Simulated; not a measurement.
Worked calculations on one periodic cell of amorphous Si$_{18}$O$_{47}$B$_{4}$P$_{2}$: Si18O47B4P2, 71 atoms, volume 1051.0 Å³, made by a melt-quench on the CHGNet potential and relaxed with DFT. O atoms were pushed apart under 1.9 Å during the dynamics, to hinder bonds among them. It is a model cell: composition and starting density were chosen by hand, and all elements were melted together. Cycles of charging were run to anneal it. Method: PBE, scalar-relativistic without spin-orbit coupling (plane waves to 420 eV, PAW). Sampling: a 2×2×2 Γ-centred mesh; Fermi-Dirac width 0.02 eV; no spin polarisation. Its volume was held where the quench left it, its shape was held as a cube, and it stands at a mean pressure of 0.3 GPa with stress components up to 2.5 GPa; the relaxation ran on the zone centre alone. Its density went from a set 2.15 to 2.15 g/cm³. The cell is small and was quenched far faster than a real film, so it is one sample of the glass.

Question: Count formal charges (Si +4, O -2, B +3, P +5). What does the count lead one to expect at the Fermi level, and what does the calculation give?

Answer: 18 × (+4) + 47 × (-2) + 4 × (+3) + 2 × (+5) = 0. The charges balance, so the anion-derived valence states can be full and a gap can open. On this mesh the highest filled and lowest empty level lie 4.78 eV apart, the PBE gap of this cell, with a localised state at one edge or both.

Four energies for an added electron at PBE on the zone centre alone (charged cells in a uniform background, spin-polarised): neutral at the neutral geometry -40315.548 eV; charged at the neutral geometry -40309.413 eV; charged and relaxed -40309.441 eV; neutral at the charged geometry -40315.515 eV.

Question: Find the two relaxation energies and their sum, the reorganisation energy.

Answer: On charging: -40309.413 − (-40309.441) = 0.028 eV. On discharging: -40315.515 − (-40315.548) = 0.033 eV. The sum is 0.061 eV. The carrier's level spreads over 59 of the 71 atoms' worth, more than a fifth of the atoms or a third of the atoms of its main element (six at least), and the sum is small, so it counts as a band carrier, whose relaxation energy shrinks as the cell grows. PBE's self-interaction favours spread-out carriers, so a hybrid can localise more.
